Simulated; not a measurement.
# GaCuSe2: response to strain

The reference is GaCuSe₂ in the chalcopyrite structure (space group I-42d, No. 122).

```yaml
crystal:
  lattice:
    - [-2.75419, 2.75419, 5.48075]
    - [2.75419, -2.75419, 5.48075]
    - [2.75419, 2.75419, -5.48075]
  atoms:
    - { symbol: Ga, position: [0.50000, 0.50000, 0.00000] }
    - { symbol: Ga, position: [0.25000, 0.75000, 0.50000] }
    - { symbol: Cu, position: [0.00000, 0.00000, 0.00000] }
    - { symbol: Cu, position: [0.75000, 0.25000, 0.50000] }
    - { symbol: Se, position: [0.87500, 0.88412, 0.50912] }
    - { symbol: Se, position: [0.11588, 0.62500, 0.99088] }
    - { symbol: Se, position: [0.37500, 0.36588, 0.49088] }
    - { symbol: Se, position: [0.63412, 0.12500, 0.00912] }
```

Strains are applied to the cell and any free atomic positions relax.

All numbers come from an electronic-structure code, LDA, PAW, cutoff 420 eV, no spin-orbit coupling.

Notes on the quantities. energy relative to the base: free energy F.

```tsv
isotropic strain (%)	energy relative to the base (meV/atom)
-3	45.9
-2.25	25.1
-1.5	10.8
-0.75	?
0	0.0
```

Problem. Fit ΔE = Aε² + Bε³ (ε in %) to the rows shown and predict the withheld row.

Solution. Least squares on the printed values gives A = 4.52 and B = -0.19 meV/atom (largest residual 0.0 meV/atom); this predicts 2.6 meV/atom, and the run gives 2.6 meV/atom, in agreement.

Whether these cells are dynamically stable was not tested. The final runs are not spin-polarised.
